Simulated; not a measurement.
Starting structure for Li on the 1x1 (110) surface of zinc-blende GaAs (cut with top plane As + Ga), one in a 2x1 cell, started at the site 'top As'.

Host crystal: zinc-blende GaAs, with a band gap (PBE, scalar-relativistic without spin-orbit coupling).

```
CELL_PARAMETERS angstrom
      8.12558     0.00000     0.00000
      0.00000     5.74565     0.00000
      0.00000     0.00000    27.50000
ATOMIC_POSITIONS crystal
  As 0.00000 0.76212 0.34384
  As 0.50000 0.76212 0.34384
  Ga 0.25000 0.55290 0.36878
  Ga 0.75000 0.55290 0.36878
  As 0.25000 0.22684 0.42632
  As 0.75000 0.22684 0.42632
  Ga 0.00000 0.97491 0.42348
  Ga 0.50000 0.97491 0.42348
  As 0.00000 0.73504 0.50000
  As 0.50000 0.73504 0.50000
  Ga 0.25000 0.48141 0.50000
  Ga 0.75000 0.48141 0.50000
  As 0.25000 0.22684 0.57368
  As 0.75000 0.22684 0.57368
  Ga 0.00000 0.97492 0.57653
  Ga 0.50000 0.97492 0.57653
  As 0.00000 0.76211 0.65617
  As 0.50000 0.76211 0.65617
  Ga 0.25000 0.55290 0.63122
  Ga 0.75000 0.55290 0.63122
  Li 0.00000 0.76211 0.74853
```

Method: PBE (plane waves to 420 eV, PAW).

Set-up: 21 atoms, 8.6 Å thick at the start under the adsorbate (thin: gaps and levels are the slab's own); mesh 3x4x1; 0.01 eV smearing; dipole correction on; 8 atoms held, the rest relaxed; symmetry of the start imposed; spin-polarised, no spin-orbit, no U, no dispersion correction. Held atoms (counted from 1): 1, 2, 3, 4, 5, 6, 7, 8.

### Question
Which atoms move most when this structure relaxes, how far, and what energy is gained?

### Answer
the energy falls by 0.94 eV. The run ends with a moment of 0.0 μB a cell, a value that depends on the mesh. At the end it is bonded to As + 3 Ga. In PBE this state lies 0.07 eV over the lowest of the starts that converged ('top Ga'). Moves over a fifth of the largest (Å, atoms counted from 1):

```json
[
 {"atom": "Li21", "Δx": "0.00", "Δy": "2.79", "Δz": "-2.68"}
]
```

Path of the relaxation:

| step | E − E_final (eV) |
|---|---|
| 1 | 0.942 |
| 4 | 0.820 |
| 8 | 0.722 |
| 11 | 0.589 |
| 14 | 0.390 |
| 17 | 0.184 |
| 21 | 0.015 |
| 24 | 0.000 |
